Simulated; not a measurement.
Cell and atoms of wurtzite BeO, Be on a O site: The frame is taken from a snapshot of dynamics held at 900 K (mean kinetic temperature of the stretch 962 K), run with the CHGNet potential and a short-range wall. The name is that of the starting crystal, which the dynamics can distort; the cell is held at a set size, which can lie a per cent or two off the relaxed lattice, and any defect was built in by hand and is neutral. The stretch lasted under a few ps.

```xyz
96
Lattice="8.1906 0.0000 0.0000 0.0000 9.4577 0.0000 0.0000 0.0000 8.8687" Properties=species:S:1:pos:R:3 pbc="T T T"
Be     1.4935     0.7802     2.4098
Be     0.1352     1.5815     4.5980
O      1.5579     0.8691     4.0964
O      0.0739     1.4930     1.8541
Be     0.0660     3.1347     2.1755
Be     1.2662     4.0558     4.2308
O      0.0260     3.2361     3.8482
O      1.2107     3.9957     1.6470
Be     1.3658     0.6441     6.7669
Be     0.0021     1.3625     0.0997
O      1.5448     0.8143     8.3111
O      8.1828     1.4425     6.3157
Be     0.0342     3.0325     6.6636
Be     1.2685     3.8135     8.8313
O      8.1788     3.0673     8.3735
O      1.2935     4.0675     6.2925
Be     1.2716     5.7172     1.9953
Be     8.1164     6.4015     4.5063
O      1.2792     5.7236     3.7862
O      8.0446     6.4173     1.7154
Be     0.0134     7.8920     2.1503
Be     1.3498     8.6963     4.4667
O      8.1255     8.0559     3.8672
O      1.3863     8.7596     1.5608
Be     1.3174     5.6067     6.7393
Be     8.1423     6.3544     8.7893
O      1.2026     5.5525     8.2586
O      0.0395     6.1061     6.1883
Be     8.1686     7.7859     6.8182
Be     1.4936     8.7221     8.7754
O      8.1292     8.0804     8.4511
O      1.4003     8.6001     6.3876
Be     4.0330     0.8415     2.0094
Be     2.8857     1.5916     4.5060
O      4.1472     0.8434     3.7825
O      2.7659     1.6145     1.6982
Be     2.5823     3.0690     2.2250
Be     4.1960     4.1232     3.3348
O      2.6279     3.3185     3.7652
O      4.0370     3.9511     1.7216
Be     4.2695     0.9104     6.8132
Be     2.8740     1.4151     8.7479
O      4.0409     0.5276     8.4469
O      2.7169     1.6643     6.1528
Be     2.6378     2.9789     6.8046
Be     4.1528     3.8638     0.0914
O      2.9415     2.9626     8.3852
Be     3.1823     3.9827     5.2266
Be     3.8525     5.7998     2.1010
Be     2.6474     6.5196     4.3666
O      4.0538     5.6325     3.6941
O      2.6580     6.3796     1.4495
Be     2.6986     7.9811     2.1423
Be     4.1633     8.7292     4.2367
O      2.7527     8.0531     3.9623
O      4.1661     8.8027     1.7581
Be     3.9510     5.6413     6.5193
Be     2.6418     6.4313     8.7849
O      4.0451     5.4599     8.3512
O      2.6450     6.4173     6.0144
Be     2.7373     8.0724     6.7494
Be     4.2963     8.5193     8.8499
O      2.8817     7.9352     8.3686
O      3.9968     8.8597     6.1685
Be     6.9182     0.8199     2.3664
Be     5.7621     1.4927     4.2896
O      7.0339     0.8319     4.0405
O      5.5488     1.5129     1.6582
Be     5.6048     2.9386     2.2213
Be     6.7290     3.9608     4.4696
O      5.4180     3.0939     3.9091
O      6.7412     3.8896     1.5944
Be     6.8041     0.7116     6.8345
Be     5.6128     1.3967     0.0210
O      6.8171     0.6467     8.4003
O      5.5393     1.4442     6.1495
Be     5.7336     2.7927     6.7739
Be     6.8854     3.7546     8.8477
O      5.5906     2.8213     8.2968
O      6.8815     3.8446     6.2717
Be     6.9345     5.5293     2.3115
Be     5.3616     6.4174     4.4528
O      6.7976     5.5267     3.9069
O      5.3122     6.2399     1.7126
Be     5.5733     7.7508     2.1720
Be     6.9006     8.7534     4.5334
O      5.4757     8.0395     3.8024
O      6.8361     8.6220     1.6598
Be     6.8795     5.4150     6.5720
Be     5.4404     6.2048     8.8369
O      6.6450     5.4117     8.1362
O      5.4268     6.2920     6.0423
Be     5.3788     7.7987     6.6027
Be     6.7210     8.4513     0.0946
O      5.4821     7.8318     8.2568
O      6.9364     8.6932     6.1242
```

Calculation: PBE, scalar-relativistic without spin-orbit coupling (plane waves to 420 eV, PAW). Sampling: a 2×2×2 Γ-centred mesh; Fermi-Dirac width 0.01 eV; collinear spin, started from moments on atoms next to the defect (it ended at a net 1.6 μB; no other start was tried, so the spin state can be metastable).

What static pressure (without the ions' kinetic part) does the frame have on this sampling and cutoff?

5.87 GPa

Which atoms bear the largest forces, and how large is the r.m.s. force component?

Be66 (5.56 eV/Å along [-0.90, 0.31, 0.30]), O28 (5.50 eV/Å along [-0.48, 0.79, -0.38]), O43 (4.56 eV/Å along [0.76, 0.58, -0.28]), O31 (4.28 eV/Å along [0.40, -0.84, -0.36]), O56 (4.09 eV/Å along [-0.18, -0.90, -0.39]), O44 (3.57 eV/Å along [-0.03, -1.00, -0.09]), O32 (3.55 eV/Å along [-0.76, 0.09, -0.65]), O91 (3.49 eV/Å along [0.50, 0.21, 0.84]). The r.m.s. component is 1.37 eV/Å.
